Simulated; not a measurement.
A 81-atom cell of Br interstitial in orthorhombic CsPbBr3, charge −1, off equilibrium (a step of a relaxation). Method: PBE, PAW (plane waves to 420 eV). 1×2×1 shifted k-points, no spin polarisation. The relaxation began from host sites, with small random moves. Other starts of this defect can end lower.

```
81
Lattice="17.062 0.000 0.000 0.000 11.893 0.000 0.000 0.000 16.525" Properties=species:S:1:pos:R:3 pbc="T T T"
Cs     0.517     2.992     8.141
Cs     3.604     8.994     3.906
Cs     4.796     2.965     4.271
Cs     8.048     8.905     0.166
Pb     0.000     0.006     4.139
Pb     0.010     5.939     4.135
Pb     4.276    -0.004     0.007
Pb     4.269     5.939    -0.018
Br     0.048     8.923     4.721
Br     1.726     6.385     1.658
Br     1.721    11.463     1.650
Br     2.505     0.463     5.798
Br     2.493     5.464     5.797
Br     4.145     2.968     0.583
Br     4.084     9.059     8.042
Br     5.995     6.372     2.298
Br     6.013    11.451     2.436
Br     6.791     0.424     6.601
Br     6.829     4.813     6.777
Br     8.409     3.075     3.541
Cs     0.494     2.983    16.387
Cs     3.755     8.914    12.222
Cs     4.762     2.987    12.513
Cs     7.994     8.953     8.402
Pb     0.001     0.005    12.394
Pb     0.013     5.951    12.364
Pb     4.263     0.027     8.271
Pb     4.401     5.964     8.132
Br     0.112     8.925    12.987
Br     1.763     6.367     9.934
Br     1.710    11.485     9.953
Br     2.519     0.460    14.060
Br     2.499     5.488    14.023
Br     4.105     3.069     8.886
Br     4.375     8.926    15.925
Br     6.019     6.395    10.728
Br     6.021    11.468    10.754
Br     6.786     0.459    14.858
Br     6.788     5.492    14.842
Br     8.427     2.969    11.831
Cs     9.136     2.842     8.181
Cs    12.470     8.899     3.976
Cs    13.274     2.997     4.263
Cs    16.554     8.912     0.121
Pb     8.537     0.038     4.127
Pb     8.271     6.135     4.329
Pb    12.784     0.005     0.002
Pb    12.746     5.954     0.025
Br     9.165     9.110     4.483
Br    10.273     6.367     1.700
Br    10.293    11.497     1.617
Br    11.086     0.483     5.805
Br    11.035     5.514     5.824
Br    12.698     2.975     0.584
Br    12.922     8.923     7.691
Br    14.565     6.371     2.445
Br    14.562    11.462     2.451
Br    15.325     0.458     6.600
Br    15.318     5.497     6.593
Br    16.948     2.973     3.546
Cs     9.035     2.991    16.433
Cs    12.296     8.915    12.262
Cs    13.306     2.975    12.530
Cs    16.588     8.907     8.405
Pb     8.523    -0.003    12.399
Pb     8.522     5.946    12.379
Pb    12.791    -0.002     8.250
Pb    12.769     5.943     8.234
Br     8.639     8.920    12.984
Br    10.276     6.403     9.934
Br    10.294    11.436     9.950
Br    11.059     0.456    14.060
Br    11.055     5.493    14.051
Br    12.728     2.969     8.861
Br    12.912     8.927    15.930
Br    14.536     6.404    10.721
Br    14.541    11.440    10.731
Br    15.324     0.459    14.866
Br    15.306     5.503    14.857
Br    16.948     2.972    11.812
Br     6.235     7.907     5.587
```

Which atoms (counted from 1) feel the largest forces, and how much energy is released by the end of this relaxation?


```
atom     Fx     Fy     Fz  size (eV/Å)
----  -----  -----  -----  -----------
Br19  -0.02  -0.24  -0.02         0.24
Pb46  -0.14   0.11   0.17         0.24
Br15  -0.15  -0.01   0.17         0.22
```
Relaxation lowers the energy by 0.44 eV.
